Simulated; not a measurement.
**KCl, pressure series**

The reference is KCl in the rock salt structure (space group Fm-3m, No. 225; a = 6.3812 Å).

Cell and atoms are relaxed at each pressure.

Levels (PAW): PBE (420 eV, without spin-orbit coupling); r2SCAN (500 eV, without spin-orbit coupling).

The base cell above is that of PBE; each level relaxes its own structures.

```json
[
 {"case": "pressure −2 GPa", "shift of the gap caused by the change, PBE": "-0.58 eV", "shift of the gap caused by the change, r2SCAN": "-0.49 eV"},
 {"case": "pressure −1 GPa", "shift of the gap caused by the change, PBE": "-0.23 eV", "shift of the gap caused by the change, r2SCAN": "___"},
 {"case": "pressure 0.3 GPa", "shift of the gap caused by the change, PBE": "+0.06 eV", "shift of the gap caused by the change, r2SCAN": "___"},
 {"case": "pressure 0.7 GPa", "shift of the gap caused by the change, PBE": "+0.13 eV", "shift of the gap caused by the change, r2SCAN": "+0.12 eV"},
 {"case": "pressure 1.5 GPa", "shift of the gap caused by the change, PBE": "+0.26 eV", "shift of the gap caused by the change, r2SCAN": "+0.25 eV"},
 {"case": "pressure 3 GPa", "shift of the gap caused by the change, PBE": "+0.48 eV", "shift of the gap caused by the change, r2SCAN": "+0.45 eV"},
 {"case": "pressure 5 GPa", "shift of the gap caused by the change, PBE": "+0.71 eV", "shift of the gap caused by the change, r2SCAN": "___"},
 {"case": "pressure 7.5 GPa", "shift of the gap caused by the change, PBE": "+0.96 eV", "shift of the gap caused by the change, r2SCAN": "___"},
 {"case": "pressure 10 GPa", "shift of the gap caused by the change, PBE": "+1.09 eV", "shift of the gap caused by the change, r2SCAN": "+0.76 eV"}
]
```

Question: Some entries are withheld; estimate them.

Answer: 
- pressure −1 GPa, shift of the gap caused by the change, r2SCAN: -0.21 eV
- pressure 0.3 GPa, shift of the gap caused by the change, r2SCAN: +0.05 eV
- pressure 5 GPa, shift of the gap caused by the change, r2SCAN: +0.68 eV
- pressure 7.5 GPa, shift of the gap caused by the change, r2SCAN: +0.86 eV

The two levels differ by at most about 0.33 eV. They disagree on the order of pressure 10 GPa and pressure 7.5 GPa.

Load acts through the strain it causes; cell and atoms are relaxed under it. Whether these cells are dynamically stable was not tested. All rows keep the rock salt structure. Real KCl changes to the CsCl structure well within this pressure range, so the rows at the highest pressures describe a hypothetical compressed rock salt phase.
